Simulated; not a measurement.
Cell of MoTe2 on TaSe2 (TaSe2 trigonal-prismatic (1H); MoTe2 trigonal-prismatic (1H); facing atoms over hollows or bridges; layers strained to one cell), atoms relaxed in a fixed cell:

```yaml
crystal:
  lattice:
    - [3.43743, 0.00000, 0.00000]
    - [-1.71871, 2.97690, 0.00000]
    - [0.00000, 0.00000, 28.08000]
  atoms:
    - { symbol: Se, position: [0.66667, 0.33333, 0.32087] }
    - { symbol: Ta, position: [0.33333, 0.66667, 0.38107] }
    - { symbol: Se, position: [0.66667, 0.33333, 0.44042] }
    - { symbol: Te, position: [0.00000, 0.00000, 0.54904] }
    - { symbol: Mo, position: [0.33333, 0.66667, 0.61449] }
    - { symbol: Te, position: [0.00000, 0.00000, 0.68022] }
```

All values below come from PBE+D3(BJ) (plane waves to 420 eV, PAW). No spin–orbit coupling; the runs are not spin-polarised. Its k-point mesh 15×15×1, Fermi–Dirac width 0.05 eV. A dipole correction is on.

Q: Give the plane-averaged electrostatic potential energy of an electron along the normal (the smooth PAW potential), about its mean over the cell, from 5 Å under the lowest atom to 5 Å over the highest.

A: 
```
z (Å)   V (eV)
------  ------
4.095     4.61
4.241     4.61
4.388     4.61
4.534     4.61
4.826     4.61
4.973     4.61
5.119     4.61
5.265     4.61
5.411     4.61
5.558     4.61
5.704     4.61
5.996     4.60
6.143     4.60
6.289     4.59
6.435     4.59
6.581     4.57
6.728     4.56
6.874     4.53
7.166     4.41
7.313     4.31
7.459     4.14
7.605     3.88
7.751     3.47
7.898     2.83
8.044     1.75
8.336    -1.72
8.483    -2.97
8.629    -3.71
8.775    -4.16
8.921    -4.46
9.068    -4.69
9.214    -4.92
9.506    -5.47
9.653    -5.72
9.799    -6.01
9.945    -6.71
10.091   -8.33
10.238  -10.67
10.384  -13.08
10.676  -15.83
10.823  -15.43
10.969  -13.87
11.115  -11.62
11.261   -9.26
11.408   -7.47
11.554   -6.60
11.846   -5.87
11.993   -5.54
12.139   -5.23
12.285   -4.98
12.431   -4.74
12.578   -4.48
12.724   -4.09
13.016   -2.35
13.163   -0.72
13.309    0.95
13.455    2.02
13.601    2.52
13.748    2.70
13.894    2.59
14.186    1.54
14.333    0.39
14.479   -1.45
14.625   -3.41
14.771   -4.57
14.918   -4.51
15.064   -3.42
15.356   -0.96
15.503   -1.10
15.649   -2.34
15.795   -4.06
15.941   -5.46
16.088   -6.03
16.234   -5.85
16.526   -6.71
16.673   -8.90
16.819  -11.52
16.965  -13.88
17.111  -15.49
17.258  -16.05
17.404  -15.44
17.696  -11.40
17.843   -8.76
17.989   -6.56
18.135   -5.60
18.281   -5.75
18.428   -5.97
18.574   -5.43
18.866   -2.36
19.013   -1.10
19.159   -0.94
19.305   -1.91
19.451   -3.39
19.598   -4.49
19.744   -4.57
20.036   -1.49
20.183    0.37
20.329    1.56
20.475    2.31
20.621    2.81
20.768    3.15
20.914    3.37
21.206    3.62
21.353    3.68
21.499    3.72
21.645    3.75
21.791    3.77
21.938    3.78
22.084    3.79
22.376    3.80
22.523    3.80
22.669    3.81
22.815    3.81
22.961    3.81
23.108    3.81
23.254    3.81
23.546    3.81
23.693    3.81
23.839    3.81
23.985    3.81
```
